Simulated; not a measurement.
Defect migration in ZrC (Fm-3m): Zr vacancy, neutral cell. Method: PBE, PAW (plane waves to 420 eV).

Cell of 64 host sites held at the relaxed PBE lattice; a 2×2×2 k-point mesh shifted by half a step; Fermi-Dirac width 0.10 eV, spin-restricted; finite-size errors left in. No zero-point or tunnelling terms. Forms of the defect that were not tried may lie lower. The start lies 0.58 eV above the lowest site run (PBE).

Barriers: single points on a 3×3×3 k-point mesh shifted by half a step at the bands' geometries.

Relaxed starting cell (atoms counted from 1):

```yaml
crystal:
  lattice:
    - [9.41780, 0.00000, 0.00000]
    - [0.00000, 9.41780, 0.00000]
    - [0.00000, 0.00000, 9.41780]
  atoms:
    - { symbol: Zr, position: [0.99979, 0.99986, 0.50050] }
    - { symbol: Zr, position: [0.99982, 0.49983, 0.00056] }
    - { symbol: Zr, position: [0.99985, 0.49984, 0.50056] }
    - { symbol: Zr, position: [0.49971, 0.99988, 0.00048] }
    - { symbol: Zr, position: [0.49981, 0.99991, 0.50051] }
    - { symbol: Zr, position: [0.49985, 0.49994, 0.00052] }
    - { symbol: Zr, position: [0.49988, 0.49993, 0.50052] }
    - { symbol: C, position: [0.26147, 0.99991, 0.00050] }
    - { symbol: C, position: [0.25028, 0.99986, 0.50056] }
    - { symbol: C, position: [0.25027, 0.49984, 0.00057] }
    - { symbol: C, position: [0.24984, 0.49986, 0.50057] }
    - { symbol: C, position: [0.73827, 0.99994, 0.00053] }
    - { symbol: C, position: [0.74947, 0.99986, 0.50060] }
    - { symbol: C, position: [0.74948, 0.49991, 0.00056] }
    - { symbol: C, position: [0.74994, 0.49986, 0.50057] }
    - { symbol: Zr, position: [0.99980, 0.24812, 0.24891] }
    - { symbol: Zr, position: [0.99981, 0.24810, 0.75229] }
    - { symbol: Zr, position: [0.99978, 0.75154, 0.24887] }
    - { symbol: Zr, position: [0.99978, 0.75142, 0.75220] }
    - { symbol: Zr, position: [0.49978, 0.24976, 0.25029] }
    - { symbol: Zr, position: [0.49977, 0.24975, 0.75068] }
    - { symbol: Zr, position: [0.49979, 0.75012, 0.25033] }
    - { symbol: Zr, position: [0.49978, 0.75008, 0.75069] }
    - { symbol: C, position: [0.24897, 0.24907, 0.24965] }
    - { symbol: C, position: [0.24899, 0.24909, 0.75133] }
    - { symbol: C, position: [0.24898, 0.75075, 0.24968] }
    - { symbol: C, position: [0.24898, 0.75073, 0.75135] }
    - { symbol: C, position: [0.75063, 0.24905, 0.24967] }
    - { symbol: C, position: [0.75060, 0.24908, 0.75135] }
    - { symbol: C, position: [0.75067, 0.75076, 0.24968] }
    - { symbol: C, position: [0.75066, 0.75074, 0.75136] }
    - { symbol: Zr, position: [0.24806, 0.99992, 0.24882] }
    - { symbol: Zr, position: [0.24809, 0.99988, 0.75215] }
    - { symbol: Zr, position: [0.24963, 0.49990, 0.25034] }
    - { symbol: Zr, position: [0.24967, 0.49990, 0.75076] }
    - { symbol: Zr, position: [0.75141, 0.99990, 0.24880] }
    - { symbol: Zr, position: [0.75141, 0.99988, 0.75215] }
    - { symbol: Zr, position: [0.75005, 0.49990, 0.25035] }
    - { symbol: Zr, position: [0.75001, 0.49988, 0.75076] }
    - { symbol: C, position: [0.99993, 0.99998, 0.26212] }
    - { symbol: C, position: [0.99988, 0.00001, 0.73896] }
    - { symbol: C, position: [0.99983, 0.50005, 0.25090] }
    - { symbol: C, position: [0.99982, 0.49998, 0.75010] }
    - { symbol: C, position: [0.49990, 0.99997, 0.25094] }
    - { symbol: C, position: [0.49989, 0.99991, 0.75012] }
    - { symbol: C, position: [0.49985, 0.49996, 0.25047] }
    - { symbol: C, position: [0.49984, 0.49996, 0.75058] }
    - { symbol: Zr, position: [0.24820, 0.24828, 0.00056] }
    - { symbol: Zr, position: [0.24966, 0.24971, 0.50053] }
    - { symbol: Zr, position: [0.24808, 0.75159, 0.00050] }
    - { symbol: Zr, position: [0.24961, 0.75004, 0.50050] }
    - { symbol: Zr, position: [0.75143, 0.24821, 0.00055] }
    - { symbol: Zr, position: [0.74999, 0.24970, 0.50055] }
    - { symbol: Zr, position: [0.75150, 0.75164, 0.00049] }
    - { symbol: Zr, position: [0.75003, 0.75008, 0.50051] }
    - { symbol: C, position: [0.99979, 0.26149, 0.00040] }
    - { symbol: C, position: [0.99981, 0.25038, 0.50035] }
    - { symbol: C, position: [0.99988, 0.73841, 0.00048] }
    - { symbol: C, position: [0.99981, 0.74955, 0.50057] }
    - { symbol: C, position: [0.49983, 0.25033, 0.00049] }
    - { symbol: C, position: [0.49981, 0.24990, 0.50048] }
    - { symbol: C, position: [0.49982, 0.74951, 0.00050] }
    - { symbol: C, position: [0.49983, 0.74996, 0.50050] }
```

End state 1 differs by these moves (Å; atoms that move under 0.08 Å are left out):

| atom | element | Δx | Δy | Δz |
|---|---|---|---|---|
| 8 | C | -0.12 | 0.01 | 0.01 |
| 12 | C | 0.12 | 0.01 | 0.01 |
| 16 | Zr | 0.00 | -2.32 | -2.32 |
| 24 | C | 0.12 | 0.01 | 0.01 |
| 28 | C | -0.12 | 0.01 | 0.01 |
| 40 | C | 0.00 | -0.11 | -0.11 |
| 41 | C | 0.00 | 0.00 | 0.11 |
| 42 | C | 0.00 | 0.11 | 0.00 |
| 56 | C | 0.00 | -0.11 | -0.11 |
| 57 | C | 0.00 | 0.00 | 0.11 |
| 58 | C | 0.00 | 0.11 | 0.00 |

Task: Predict the forward and backward barriers to end state 1 from PBE, PAW.

Result: forward 5.31 eV, backward 5.31 eV; at the saddle point atom 16 has neighbours 2 C at 2.05, 2 C at 2.61 Å. The saddle point's order was not checked, and it lies on a symmetry element of the cell, where a band can be held.
